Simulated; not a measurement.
Base system: MoSe$_{2}$ in the 2H-MoS2 type structure (space group P6_3/mmc, No. 194; a = 3.228 Å, c = 12.346 Å; layered, stacked along the Cartesian z axis).

Levels (PAW, earlier PAW set): PBEsol-D3(BJ) (420 eV, without spin-orbit coupling); r2SCAN (500 eV, scalar-relativistic without spin-orbit coupling).

Its gap is 0.54 eV with PBEsol-D3(BJ) and 0.69 eV with r2SCAN.

It is then changed as follows: every lattice vector is stretched by 1.34 %, atoms relaxed at fixed cell.

With PBEsol-D3(BJ) the gap becomes 0.62 eV.

Problem. If the r2SCAN correction stayed the same, what would the r2SCAN gap be, and what does the r2SCAN run give?

Solution. A rigid correction of +0.15 eV gives 0.77 eV. The r2SCAN run gives 0.77 eV, so the two effects roughly add.

Single points use the geometry relaxed with PBEsol-D3(BJ). The cells carry an imposed strain or load. Whether these cells are dynamically stable was not tested.
